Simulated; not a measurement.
**A computed series for W: response to strain**

The reference is W in the bcc (W type) structure (space group Im-3m, No. 229; a = 3.135 Å; relaxed with 0.1 eV smearing). Axes: x, y, z lie along the cube axes.

Strains are applied to the cell and any free atomic positions relax.

Computed with LDA (PAW; 420 eV plane waves; scalar-relativistic without spin-orbit coupling).

Candidates:
(a) uniaxial strain ε_zz = −2.50 %
(b) uniaxial strain ε_zz = −1.00 %
(c) uniaxial strain ε_zz = −0.50 %
(d) uniaxial strain ε_zz = +2.00 %
(e) uniaxial strain ε_zz = −1.50 %

Notes on the quantities. energy relative to the base: free energy F.

Order them by energy relative to the base, highest first.

(a) uniaxial strain ε_zz = −2.50 % (+18 meV/atom), (d) uniaxial strain ε_zz = +2.00 % (+10 meV/atom), (e) uniaxial strain ε_zz = −1.50 % (+6.3 meV/atom), (b) uniaxial strain ε_zz = −1.00 % (+2.8 meV/atom), (c) uniaxial strain ε_zz = −0.50 % (+0.7 meV/atom)

No phonon test of stability was made. The final runs are not spin-polarised.
